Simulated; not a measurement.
KI (Fm-3m), PBEsol with spin-orbit coupling, rigid bands: Condition of this run: spin-orbit coupling switched on. band gap 3.55 eV, N_c = 4.60e18 cm⁻³ and N_v = 1.01e20 cm⁻³ at 300 K, conductivity masses of 0.329 mₑ (electrons) and 1.83 mₑ (holes). Take k_BT = 0.02585 eV.

### Question
A film of it is 8 nm thick. Estimate the confinement energies in an infinite well.

### Answer
ħ²π²/(2m t²) = 0.376 eV·nm²/(m/mₑ × t²) gives 17.9 meV for electrons and 3.21 meV for holes, so the gap would widen to about 3.57 eV. Finite barriers and nonparabolic bands lower this, and with several valleys or bands the heaviest mass along the normal sets the lowest level, not this average.

### Question
Find the intrinsic carrier density and the intrinsic Fermi level.

### Answer
n_i = √(N_c N_v) exp(−E_g/2k_BT) = 2.16e19 × exp(−68.66) = 3.3e-11 cm⁻³. The level lies (k_BT/2) ln(N_v/N_c) = 40 meV from mid-gap (positive towards the conduction band). Each 0.1 eV added to the gap lowers n_i by a factor of 6.9.

### Question
What thermal injection velocity √(2k_BT/πm) limits a ballistic channel?

### Answer
9.38e6 cm/s for electrons and 3.98e6 cm/s for holes, a ratio of √(m_h/m_e) = 2.36, for dilute carriers.

Rigid, parabolic bands with the computed gap; masses take one relaxation time for all states. PBEsol underestimates the gap of such an ionic insulator, so the real n_i is far lower. Holes in alkali halides self-trap as small polarons, so the hole figures describe the rigid bands, not real hole transport in KI.
